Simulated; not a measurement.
**Defect calculation: As vacancy (broken-bond start) in zinc-blende GaAs**

The numbers are results of PBE, PAW (plane waves to 420 eV), not measurements. The supercell holds 64 host sites (2×2×2 repeats of a cell of 8 atoms), with a 2×2×2 shifted k-point sampling for the final energies. Sites at the start: the As site; a neighbour pushed 0.95 Å away from the vacancy. Finite-size correction: monopole term and site-potential alignment. Dielectric constants: PBE linear response of the host. Host gap at this level: 0.16 eV. A cell of this size leaves errors of a few tenths of an eV. PBE closes or nearly closes this host's gap, so even the neutral cell can hold carriers in host bands. Spin–orbit coupling is left out. Each state is the lowest found from its start.

Formation energies E_f are given with the Fermi level at the valence-band maximum. Chemical conditions: As-rich (Δμ(As) = 0.00 eV; only phases computed here count, gases as isolated molecules at 0 K); Ga-rich (Δμ(As) = -0.70 eV; only phases computed here count, gases as isolated molecules at 0 K). Reference phases: As: rhombohedral As.

Charges with a result: +2, +1, 0. Others weren't obtained, and one of them could lie lower, also by skipping a charge.

```csv
charge,moment (μB),largest move off a lattice site (Å),"E_f, As-rich (eV)","E_f, Ga-rich (eV)"
+2†,quenched,0.52,–,–
+1,not spin-polarised,0.50,2.74,2.04
0†,quenched,0.51,3.10,2.39
```

† Not settled in this cell, so no level is given: charge +2: a level filled in part, carriers not clearly localised, level within 0.1 eV of a band edge or past it; charge 0: a level filled in part, carriers not clearly localised, level within 0.1 eV of a band edge or past it.

Starting moments that weren't kept: charge +2 began with 1 μB and ended with 0.0; charge 0 began with 1 μB and ended with 0.0.

Not the lowest form: the same atoms on another site or from another start ended lower, by 0.18 eV at charge +2.

Flagged in the runs: a strain field that reaches the edge of the cell.
